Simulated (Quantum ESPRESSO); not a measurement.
Quantum ESPRESSO run on BaTe (Fm-3m, 2 atoms in the cell): self-consistent single point.

Method: PBE, SSSP 1.1.2 efficiency (PBE) pseudopotentials (plane waves; Quantum ESPRESSO).

The change in words: lattice scaled by 0.98; K_POINTS: automatic 3 3 3 0 0 0 → automatic 10 10 10 0 0 0. Reference geometry:
```
CELL_PARAMETERS angstrom
      0.00000     3.48250     3.48250
      3.48250     0.00000     3.48250
      3.48250     3.48250     0.00000
ATOMIC_POSITIONS crystal
  Ba 0.00000 0.00000 0.00000
  Te 0.50000 0.50000 0.50000
```

Reference input (self-consistent single point, DFT, PBE, plane waves, SSSP 1.1.2 efficiency (PBE) pseudopotentials): ecutwfc = 45 Ry; ecutrho = 360 Ry; occupations = smearing; smearing = fermi-dirac; degauss = 0.0036749 Ry; potentials = {Ba: Ba.pbe-spn-kjpaw_psl.1.0.0.UPF, Te: Te_pbe_v1.uspp.F.UPF}; K_POINTS = automatic 3 3 3 0 0 0; conv_thr = 1e-10 Ry. This run's input differs from it in these lines:

```diff
@@ -28,7 +28,7 @@
 K_POINTS automatic
-3 3 3  0 0 0
+10 10 10  0 0 0
 CELL_PARAMETERS bohr
-   0.00000000     6.58097123     6.58097123
-   6.58097123     0.00000000     6.58097123
-   6.58097123     6.58097123     0.00000000
+   0.00000000     6.44935180     6.44935180
+   6.44935180     0.00000000     6.44935180
+   6.44935180     6.44935180     0.00000000
```

Log, with long lists cut:

```
     Self-consistent Calculation

     iteration #  1     ecut=    45.00 Ry     beta= 0.70

     Threshold (ethr) on eigenvalues was too large:
     Diagonalizing with lowered threshold

     total energy              =    -462.92902998 Ry
     estimated scf accuracy    <       0.03539214 Ry

     iteration #  2     ecut=    45.00 Ry     beta= 0.70

     total energy              =    -462.93603789 Ry
     estimated scf accuracy    <       0.00536402 Ry

     iteration #  3     ecut=    45.00 Ry     beta= 0.70

     total energy              =    -462.93743954 Ry
     estimated scf accuracy    <       0.00031391 Ry

   [... 5 blocks of this kind left out ...]

     iteration #  9     ecut=    45.00 Ry     beta= 0.70

     total energy              =    -462.93747361 Ry
     estimated scf accuracy    <          2.4E-10 Ry

     iteration # 10     ecut=    45.00 Ry     beta= 0.70
     End of self-consistent calculation

     the Fermi energy is     6.7884 ev

!    total energy              =    -462.93747361 Ry
     estimated scf accuracy    <          7.9E-11 Ry
     smearing contrib. (-TS)   =      -0.00000000 Ry
     internal energy E=F+TS    =    -462.93747361 Ry

     convergence has been achieved in  10 iterations

     Forces acting on atoms (cartesian axes, Ry/au):

     atom    1 type  1   force =     0.00000000    0.00000000    0.00000000
     atom    2 type  2   force =     0.00000000    0.00000000    0.00000000

     Total force =     0.000000     Total SCF correction =     0.000000

          total   stress  (Ry/bohr**3)                   (kbar)     P=       38.84
   0.00026406   0.00000000  -0.00000000           38.84        0.00       -0.00
   0.00000000   0.00026406   0.00000000            0.00       38.84        0.00
   0.00000000  -0.00000000   0.00026406            0.00       -0.00       38.84

   JOB DONE.
```

The run converged in 10 iterations. Against the reference run the free energy rises by 14.4 meV/atom, the pressure goes from 1.77 to 3.88 GPa and the gap on the mesh goes from 1.720 to 1.339 eV. These differences mix the compression with the change of mesh: the reference's 3×3×3 mesh is too coarse for the energy and misses the X point, so neither the energy rise nor the gap change is the effect of compression alone. The full log also holds: “c_bands:  1 eigenvalues not converged”.

The starting cell has typed, rounded lattice constants, without a prior relaxation at this level. Its lattice was rescaled by up to half a per cent. For this run, on top of that: lattice scaled by 0.98. Spin-orbit coupling is off. With a pressure of about 4 GPa the cell is away from its equilibrium volume at this level.

Cost on one core of a shared machine: roughly 50 s.
